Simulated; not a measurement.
Consider ZnSe in the zinc blende structure (space group F-43m, No. 216).

```
ZnSe
1.0
    0.00000     2.81686     2.81686
    2.81686     0.00000     2.81686
    2.81686     2.81686     0.00000
Se Zn
1 1
Cartesian
  4.22529   4.22529   4.22529
  0.00000   0.00000   0.00000
```

Cartesian axes are those of the cell as printed.

Level of theory: PBEsol (plane waves to 420 eV, PAW, scalar-relativistic without spin-orbit coupling), earlier PAW set.

Base values:

| Item | Result |
|---|---|
| Valence-band top at Γ | 0.00, 0.00, 0.00 eV |
| Gap character | direct at Γ |

One thing is altered: the symmetric strain tensor [-0.0090 0.0054 0.0020; 0.0054 0.0061 -0.0026; 0.0020 -0.0026 -0.0181]; the atoms relax in the strained cell.

**Question.** How does this affect the valence-band top at Γ, gap character and energy relative to the base?

**Answer.** The valence-band top at Γ (three highest levels, from the VBM) becomes 0.00, -0.04, -0.12 eV (base: 0.00, 0.00, 0.00 eV); the gap character stays direct at Γ; the energy grows by 3.3 meV/atom.

No phonon test of stability was made. k-point labels follow each cell's own Brillouin zone.

The program is a first-principles code.
